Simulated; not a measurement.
## A computed series for ZrO2: response to strain

Consider ZrO2 (space group P4_2/nmc, No. 137; a = 3.584 Å, c = 5.177 Å). Axes: x, y, z lie along a, b, c of the conventional cell.

Strains are applied to the cell and any free atomic positions relax; under biaxial strain the out-of-plane vector relaxes too; under stress the whole cell relaxes.

Levels (PAW): PBEsol (420 eV, no SOC); r2SCAN (500 eV, without spin-orbit coupling); HSE06 (420 eV, without spin-orbit coupling).

Band gaps by level, all at the geometries relaxed with PBEsol:

| case | PBEsol | r2SCAN | HSE06 |
|---|---|---|---|
| base | 4.00 eV | 4.61 eV | 5.73 eV |
| biaxial strain −2.33 %, plane normal [001], relaxed out of plane | 4.14 eV | 4.76 eV | 5.87 eV |
| uniaxial stress, 2 GPa tension along z | 4.05 eV | 4.66 eV | 5.74 eV |
| tensor shear ε_xz = −0.76 % | 4.00 eV | 4.61 eV | 5.73 eV |

Single points use the geometry relaxed with PBEsol. HSE06 gaps are upper bounds (6×6×4 k-mesh, no full band path), which can miss the valence band maximum, so HSE06 changes of a few hundredths of an eV between cases are not resolved. Beyond what the load breaks, stability against distortions was not tested. This is not the structure that ZrO2 has at room temperature and ambient pressure.
